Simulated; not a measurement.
# How far PBE-D3(BJ) and r2SCAN+rVV10 part for InSe, 2 layers

The reference is InSe in the beta-GaS type structure (space group P6_3/mmc, No. 194; a = 4.0321 Å, c = 16.7641 Å; layered, stacked along the Cartesian z axis).

(Cell as relaxed with PBE-D3(BJ).)

Levels (PAW): PBE-D3(BJ) (420 eV, spin-orbit coupling left out); r2SCAN+rVV10 (500 eV, scalar-relativistic without spin-orbit coupling).

Each level relaxes its own structure.

```json
[
 {"base": "volume per atom", "PBE-D3(BJ)": "29.50 Å³", "r2SCAN+rVV10": "29.57 Å³"},
 {"base": "lattice parameter a", "PBE-D3(BJ)": "4.032 Å", "r2SCAN+rVV10": "4.017 Å"},
 {"base": "band gap", "PBE-D3(BJ)": "0.37 eV", "r2SCAN+rVV10": "0.85 eV"}
]
```

Perturbation: a free-standing slab of 2 layers (4 atoms, 2 a layer) is cut normal to the stacking axis, with 15 Å of vacuum and the in-plane cell relaxed.

```tsv
quantity	PBE-D3(BJ)	r2SCAN+rVV10
electron mass (in plane)	0.18 mₑ (at Γ)	(withheld)
smallest direct gap	1.70 eV	(withheld)
excess energy per area of both faces (slab less bulk energy over the cell's area: twice a surface energy)	0.30 J/m²	(withheld)
shift of the gap caused by the change	+1.26 eV	(withheld)
```

Question: What does r2SCAN+rVV10 give?

Answer: 
- electron mass (in plane), r2SCAN+rVV10: 0.17 mₑ (at Γ)
- smallest direct gap, r2SCAN+rVV10: 1.56 eV
- excess energy per area of both faces (slab less bulk energy over the cell's area: twice a surface energy), r2SCAN+rVV10: 0.25 J/m²
- shift of the gap caused by the change, r2SCAN+rVV10: +0.67 eV

PBE-D3(BJ)'s smallest direct gap lies 0.14 eV above r2SCAN+rVV10's; PBE-D3(BJ)'s excess energy per area of both faces lies 0.05 J/m² above r2SCAN+rVV10's; PBE-D3(BJ)'s shift of the gap caused by the change lies 0.59 eV above r2SCAN+rVV10's. Neither level is exact; r2SCAN+rVV10 is the comparison here, not a measurement.

Slab and bulk use different k-meshes, which limits the precision of the excess energy. Effective masses come from finite differences of ±0.01 Å⁻¹. Stability against distortions was not tested.
